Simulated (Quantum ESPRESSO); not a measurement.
A zone-centre phonon calculation of Zr₂Au (I4/mmm, 3 atoms in the cell) with Quantum ESPRESSO.

Method: LDA (PZ), GBRV 1.5 ultrasoft (LDA) pseudopotentials (plane waves; Quantum ESPRESSO).

```yaml
crystal:
  lattice:
    - [-1.65513, 1.65513, 5.84295]
    - [1.65513, -1.65513, 5.84295]
    - [1.65513, 1.65513, -5.84295]
  atoms:
    - { symbol: Zr, position: [0.65970, 0.65970, 0.00000] }
    - { symbol: Zr, position: [0.34030, 0.34030, 0.00000] }
    - { symbol: Au, position: [0.00000, 0.00000, 0.00000] }
```

Reference input (self-consistent single point, DFT, LDA (PZ), plane waves, GBRV 1.5 ultrasoft (LDA) pseudopotentials): ecutwfc = 40 Ry; ecutrho = 320 Ry; occupations = smearing; smearing = fd; degauss = 0.0073499 Ry; potentials = {Zr: zr_lda_v1.uspp.F.UPF, Au: au_lda_v1.uspp.F.UPF}; K_POINTS = automatic 6 6 6 0 0 0; conv_thr = 1e-09 Ry. This run's input differs from it in these lines:

```diff
@@ -12,4 +12,4 @@
   ntyp = 2
-  ecutwfc = 40
-  ecutrho = 320
+  ecutwfc = 20
+  ecutrho = 160
   occupations = 'smearing'
```

Step 2 (ph.x):

```fortran
phonons at the zone centre
&INPUTPH
  outdir = './work'
  tr2_ph = 1.0d-14
  fildyn = 'dyn.G'
/
0.0 0.0 0.0
```

Step 3 (dynmat.x):

```fortran
&INPUT
  fildyn = 'dyn.G'
  asr = 'simple'
/
```

Output, abridged:

Output of step 1:

```
     Self-consistent Calculation

     iteration #  1     ecut=    20.00 Ry     beta= 0.70

---- Real-time Memory Report at c_bands before calling an iterative solver
           137 MiB given to the printing process from OS
            32 MiB allocation reported by mallinfo(arena+hblkhd)
------------------

     negative rho (up, down):  1.220E-01 0.000E+00

     total energy              =    -312.79706266 Ry
     estimated scf accuracy    <       1.10227420 Ry

     iteration #  2     ecut=    20.00 Ry     beta= 0.70

---- Real-time Memory Report at c_bands before calling an iterative solver
   [... lines left out ...]
           148 MiB given to the printing process from OS
            42 MiB allocation reported by mallinfo(arena+hblkhd)
------------------

     negative rho (up, down):  1.248E-01 0.000E+00

     total energy              =    -313.56691680 Ry
     estimated scf accuracy    <       0.00000030 Ry

     iteration # 10     ecut=    20.00 Ry     beta= 0.70

---- Real-time Memory Report at c_bands before calling an iterative solver
           148 MiB given to the printing process from OS
            42 MiB allocation reported by mallinfo(arena+hblkhd)
------------------

     negative rho (up, down):  1.248E-01 0.000E+00
     End of self-consistent calculation

     the Fermi energy is    14.2864 ev

!    total energy              =    -313.56691686 Ry
     estimated scf accuracy    <          4.1E-11 Ry
     smearing contrib. (-TS)   =      -0.00458007 Ry
     internal energy E=F+TS    =    -313.56233679 Ry

     convergence has been achieved in  10 iterations

     negative rho (up, down):  1.248E-01 0.000E+00

     Forces acting on atoms (cartesian axes, Ry/au):

     atom    1 type  1   force =     0.00000000    0.00000000   -0.00325977
     atom    2 type  1   force =    -0.00000000    0.00000000    0.00325977
     atom    3 type  2   force =     0.00000000    0.00000000    0.00000000

     Total force =     0.004610     Total SCF correction =     0.000008

     negative rho (up, down):  1.248E-01 0.000E+00
          total   stress  (Ry/bohr**3)                   (kbar)     P=     -187.05
  -0.00127489   0.00000000   0.00000000         -187.54        0.00        0.00
   0.00000000  -0.00127489   0.00000000            0.00     -187.54        0.00
  -0.00000000  -0.00000000  -0.00126474           -0.00       -0.00     -186.05

   JOB DONE.
```

Output of step 2:

```
     Reading xml data from directory:

     ./work/pwscf.save/

     G-vector sticks info
     --------------------
     sticks:   dense  smooth     PW     G-vecs:    dense   smooth      PW
     Sum        1233     619    277                14717     5199    1509

     negative rho (up, down):  1.248E-01 0.000E+00
     Reading collected, re-writing distributed wavefunctions in ./work/

     Number and degeneracy of irreps per q-point
       N         xq(1)         xq(2)         xq(3)   N irreps
       1   0.000000000   0.000000000   0.000000000       6
        1   2   1   1   2   2

     Calculation of q =    0.0000000   0.0000000   0.0000000

     phonons at the zone centre

     bravais-lattice index     =            0
     lattice parameter (alat)  =      11.8946  a.u.
   [... lines left out ...]

     Atomic displacements:
     There are    6 irreducible representations

     Representation     1      1 modes -  To be done

     Representation     2      2 modes -  To be done

     Representation     3      1 modes -  To be done

     Representation     4      1 modes -  To be done

     Representation     5      2 modes -  To be done

     Representation     6      2 modes -  To be done

     Alpha used in Ewald sum =   1.5000

     negative rho (up, down):  1.248E-01 0.000E+00
     Representation #   1 mode #   1

     Self-consistent Calculation

      iter #   1   av.it.:   7.4
      thresh= 1.000E-02 alpha_mix =  0.700 |ddv_scf|^2 =  1.538E-04

      iter #   2   av.it.:  11.7
      thresh= 1.240E-03 alpha_mix =  0.700 |ddv_scf|^2 =  1.025E-03

   [... 6 blocks of this kind left out ...]

      iter #   9   av.it.:  10.9
      thresh= 1.422E-08 alpha_mix =  0.700 |ddv_scf|^2 =  3.460E-16
     End of self-consistent calculation

     Convergence has been achieved

     Representation #   2 modes #   2   3

     Self-consistent Calculation

      iter #   1   av.it.:   6.4
      thresh= 1.000E-02 alpha_mix =  0.700 |ddv_scf|^2 =  1.184E-06

      iter #   2   av.it.:  12.7
      thresh= 1.088E-04 alpha_mix =  0.700 |ddv_scf|^2 =  1.877E-07

   [... 3 blocks of this kind left out ...]

      iter #   6   av.it.:  13.6
      thresh= 2.456E-08 alpha_mix =  0.700 |ddv_scf|^2 =  3.606E-16

     End of self-consistent calculation

     Convergence has been achieved

   [... 3 blocks of this kind left out ...]

     Representation #   6 modes #   8   9

     Self-consistent Calculation

      iter #   1   av.it.:   6.4
      thresh= 1.000E-02 alpha_mix =  0.700 |ddv_scf|^2 =  7.515E-07

      iter #   2   av.it.:  13.4
   [... lines left out ...]
 **************************************************************************

     Mode symmetry, D_4h(4/mmm) point group:

     freq (   1-   2) =         -6.3  [cm-1]   --> E_u  X_5' M_5'  I
     freq (   3-   3) =         -4.0  [cm-1]   --> A_2u X_4' M_4'  I
     freq (   4-   4) =         68.6  [cm-1]   --> A_2u X_4' M_4'  I
     freq (   5-   6) =         80.1  [cm-1]   --> E_u  X_5' M_5'  I
     freq (   7-   8) =        154.6  [cm-1]   --> E_g  X_5  M_5   R
     freq (   9-   9) =        193.6  [cm-1]   --> A_1g X_1  M_1   R
   JOB DONE.
```

Output of step 3:

```
     diagonalizing the dynamical matrix ...

 q =      0.00000000     0.00000000     0.00000000
 **************************************************************************
     freq (    1) =      -0.000000 [THz] =      -0.000001 [cm-1]
 (  0.117687   0.000000     0.565228   0.000000     0.000000   0.000000   )
 (  0.117687   0.000000     0.565228   0.000000     0.000000   0.000000   )
 (  0.117687   0.000000     0.565228   0.000000     0.000000   0.000000   )
     freq (    2) =      -0.000000 [THz] =      -0.000001 [cm-1]
 (  0.565228   0.000000    -0.117687   0.000000     0.000000   0.000000   )
 (  0.565228   0.000000    -0.117687   0.000000    -0.000000   0.000000   )
 (  0.565228   0.000000    -0.117687   0.000000     0.000000   0.000000   )
     freq (    3) =       0.000000 [THz] =       0.000001 [cm-1]
 (  0.000000   0.000000     0.000000   0.000000    -0.577350   0.000000   )
 (  0.000000   0.000000     0.000000   0.000000    -0.577350   0.000000   )
 (  0.000000   0.000000     0.000000   0.000000    -0.577350   0.000000   )
   [... lines left out ...]
     freq (    8) =       4.639892 [THz] =     154.770151 [cm-1]
 (  0.676055   0.000000    -0.207243   0.000000    -0.000000   0.000000   )
 ( -0.676055   0.000000     0.207243   0.000000     0.000000   0.000000   )
 ( -0.000000   0.000000    -0.000000   0.000000     0.000000   0.000000   )
     freq (    9) =       5.805031 [THz] =     193.634983 [cm-1]
 (  0.000000   0.000000    -0.000000   0.000000    -0.707107   0.000000   )
 ( -0.000000   0.000000    -0.000000   0.000000     0.707107   0.000000   )
 (  0.000000   0.000000    -0.000000   0.000000     0.000000   0.000000   )
 **************************************************************************
```

The run converged in 10 iterations. 

Summary of the result:
* **Free energy E − TS**: -4266.2952 eV
* **Fermi level (on the code's own zero)**: 14.29 eV
* **Pressure**: -18.70 GPa (not converged at this low cutoff of 20 Ry: the same cell at 40 Ry gives -8.12 GPa)
* **Largest force (vector length)**: 0.084 eV/Å (0.062 eV/Å at 40 Ry)
* **Zone-centre frequencies (cm⁻¹; negative means imaginary)**: 0, 0, 0, 69, 80, 80, 155, 155, 194 (at the low cutoff of 20 Ry, not checked at a higher one; the acoustic sum rule sets the first three to zero)

The starting cell comes from a database of computed structures (which also holds hypothetical and non-ambient phases and stackings), without a prior relaxation at this level. Its lattice was rescaled by up to half a per cent.
